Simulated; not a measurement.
Base system: Ru in the hcp (Mg type) structure (space group P6_3/mmc, No. 194; relaxed with 0.1 eV smearing).

```yaml
crystal:
  lattice:
    - [2.70429, 0.00000, 0.00000]
    - [-1.35214, 2.34198, 0.00000]
    - [0.00000, 0.00000, 4.26291]
  atoms:
    - { symbol: Ru, position: [0.33333, 0.66667, 0.75000] }
    - { symbol: Ru, position: [0.66667, 0.33333, 0.25000] }
```

Cartesian axes are those of the cell as printed.

Computed with plane-wave PAW DFT at the r2SCAN level (unnamed code 500 eV), without spin-orbit coupling.

Strains are applied to the cell and any free atomic positions relax; under biaxial strain the out-of-plane vector relaxes too.

One change was made to it. Results:

The pressure (mean of the normal stresses, compression positive) goes from zero to -5.4 GPa; the volume per atom increases by 0.24 Å³ to 13.74 Å³.

**Question.** What was done to the base?
(A) isotropic strain +0.77 %
(B) biaxial strain +1.24 %, plane normal [001], relaxed out of plane
(C) uniaxial strain ε_xx = +5.75 %

**Answer.** B, biaxial strain +1.24 %, plane normal [001], relaxed out of plane. For comparison, the pressure in the other runs: uniaxial strain ε_xx = +5.75 % gives -15.3 GPa; isotropic strain +0.77 % gives -7.3 GPa.

Stability against distortions was not tested. The final runs are not spin-polarised.
